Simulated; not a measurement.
A computed series for BAs: element substitutions

Base system: BAs in the zinc blende structure (space group F-43m, No. 216; a = 4.809 Å).

Each row replaces one element on all its sites; cell and atoms are relaxed.

All numbers come from PBE (PAW; 420 eV plane waves; scalar-relativistic without spin-orbit coupling), earlier PAW set.

| variant | band gap | shortest interatomic distance |
|---|---|---|
| base | 1.21 eV | 3.935 bohr |
| As → Bi | [?] | [?] |
| B → N | zero | 4.088 bohr |
| As → Se | zero | 4.078 bohr |

**Question.** Complete the table.

**Answer.** 
- As → Bi, band gap: 0.14 eV
- As → Bi, shortest interatomic distance: 4.520 bohr

Spin-orbit coupling, missing from the scalar runs, can matter with Bi. Stability against distortions was not tested. As relaxed here, BiB, AsN and BSe are hypothetical phases, not in the database extracts checked. The final runs are not spin-polarised. An odd electron count without spin: BSe. The zero or small gap of BiB can change with the level of theory.
